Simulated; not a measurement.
Consider the following.

```
CELL_PARAMETERS angstrom
      0.00000     2.24902     2.24902
      2.24902     0.00000     2.24902
      2.24902     2.24902     0.00000
ATOMIC_POSITIONS crystal
  N  0.75000 0.75000 0.75000
  Ga 0.00000 0.00000 0.00000
```

A single point on InN with a change (In → Ga), its geometry relaxed with PBEsol.

Level of theory: plane-wave PAW DFT at the PBEsol level (unnamed code 420 eV), with spin-orbit coupling. Γ-centred 13×13×13 mesh, Fermi–Dirac width 0.05 eV.

Question: What is the computed gap character?

Answer: Direct at Γ.

Question: What valence-band top at Γ (three highest Kramers pairs, from the VBM) does the calculation give?

Answer: 0.00, 0.00, -0.01 eV.

Question: Predict the pressure.

Answer: -0.02 GPa.

Question: Estimate the band gap.

Answer: 1.70 eV.

Single points use the geometry relaxed with PBEsol. Stability against distortions was not tested. The cell was made from InN by this change: In → Ga. This is not the structure that GaN has at room temperature and ambient pressure.
